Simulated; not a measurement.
Defect migration in zinc-blende AlP: interstitial Be, charge state +2. The step: a direct jump of one Be atom; the atom moves 3.88 Å along (0.00, -0.50, -0.50) of the unit cell; the moving atom starts with neighbours 6 Al at 2.85; 4 P at 2.30 Å and ends with 6 Al at 2.85; 4 P at 2.31 Å. A PBE band (plane-wave PAW, a 2×2×2 k-point mesh shifted by half a step, 64 host sites, 98 SCF runs with any check of the saddle's order, static, no finite-size correction) gives a forward barrier of 1.09 eV. The check of the saddle point's order was inconclusive, and it lies on a symmetry element of the cell, where a band can be held. The charge state is imposed; whether it is stable for some Fermi level was not computed. Sites that were not tried may lie lower.

Single points at the band's start and saddle point can refine it. Rough cost of one point, in units of the band's mean SCF on the same machine:

| Level | Cost of one point |
|---|---|
| PBE, a 3×3×3 k-point mesh shifted by half a step | about 4 |
| r2SCAN at 500 eV, a 2×2×2 k-point mesh shifted by half a step | about 2 |

Question: Which of these move the barrier by more than 0.1 eV, and how far does each move it?

Answer: PBE, a 3×3×3 k-point mesh shifted by half a step: 0.00 eV; r2SCAN at 500 eV, a 2×2×2 k-point mesh shifted by half a step: +0.13 eV. Each functional is compared with PBE at the same k-points.

The program is a first-principles code.
